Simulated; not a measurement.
Method: PBE (plane waves to 420 eV, PAW).

Electrostatic potential energy of an electron, averaged over planes parallel to the surface, in eV from the Fermi level, for W on the 1x1 (111) surface of fcc Cu, one in a 2x2 cell, started at the site 'hollow Cu-Cu-Cu over Cu at depth 4.1 Å':

(z (Å), V (eV)): (5.38, 4.85); (5.67, 4.85); (5.95, 4.84); (6.23, 4.84); (6.52, 4.83); (6.80, 4.82); (7.08, 4.79); (7.37, 4.72); (7.65, 4.59); (7.93, 4.32); (8.22, 3.76); (8.50, 2.60); (8.78, -0.11); (9.07, -6.99); (9.35, -14.29); (9.63, -17.06); (9.92, -14.63); (10.20, -7.66); (10.48, -1.20); (10.77, -0.27); (11.05, -4.90); (11.33, -12.62); (11.62, -16.95); (11.90, -16.13); (12.18, -10.30); (12.47, -2.76); (12.75, 0.07); (13.03, -2.49); (13.32, -9.89); (13.60, -15.88); (13.88, -16.92); (14.17, -12.81); (14.45, -5.14); (14.73, -0.20); (15.02, -0.67); (15.30, -5.91); (15.58, -12.35); (15.87, -15.98); (16.15, -14.86); (16.43, -9.26); (16.72, -3.39); (17.00, -1.26); (17.28, -2.19); (17.57, -3.77); (17.85, -4.27); (18.13, -3.23); (18.42, -1.06); (18.70, 1.11); (18.98, 2.29); (19.27, 2.88); (19.55, 3.19); (19.83, 3.35); (20.12, 3.44); (20.40, 3.49); (20.68, 3.51); (20.97, 3.53); (21.25, 3.53); (21.53, 3.54); (21.82, 3.54); (22.10, 3.54)

Set-up: 17 atoms, 6.2 Å thick at the start under the adsorbate (thin: gaps and levels are the slab's own); mesh 6x6x1; 0.1 eV smearing; dipole correction on; 8 atoms held, the rest relaxed; held to the start's symmetry, so lower structures may exist; spin-polarised, no spin-orbit, no U, no dispersion correction. At the end W is bonded to 3 Cu at 2.47 Å, with the next Cu at 3.34 Å. In PBE it is, or lies within 0.03 eV of, the lowest of the starts that converged.

The surface cell has an area of 22.82 Å². What dipole along the normal does the step between the two vacuum levels imply?

the top vacuum level lies 1.30 eV below the bottom one; p = −ε₀ A ΔV (ε₀ = 0.005526 e/(V·Å)) gives 0.16 e·Å a cell.
